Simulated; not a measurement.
# SnO: thickness series

Base system: SnO in the litharge type structure (space group P4/nmm, No. 129; layered, stacked along the Cartesian z axis).

```yaml
crystal:
  lattice:
    - [3.79339, 0.00000, 0.00000]
    - [0.00000, 3.79339, 0.00000]
    - [0.00000, 0.00000, 4.76431]
  atoms:
    - { symbol: Sn, position: [0.50000, 0.00000, 0.24059] }
    - { symbol: Sn, position: [0.00000, 0.50000, 0.75941] }
    - { symbol: O, position: [0.00000, 0.00000, 0.00000] }
    - { symbol: O, position: [0.50000, 0.50000, 0.00000] }
```

Free-standing slabs (4 atom(s) a layer) normal to the stacking axis with 15 Å of vacuum; in-plane cell relaxed.

All numbers come from r2SCAN+rVV10, no spin-orbit coupling.

Candidates:
(a) 1 layer
(b) 2 layers
(c) 3 layers

Before the change:

| Item | Result |
|---|---|
| Band gap | zero |

Question: Order them by band gap, highest first.

Answer: (a) 1 layer (3.42 eV), (b) 2 layers (1.15 eV), (c) 3 layers (0.55 eV)

Stability against distortions was not tested. The final runs are not spin-polarised. The zero or small gap of SnO can change with the level of theory.
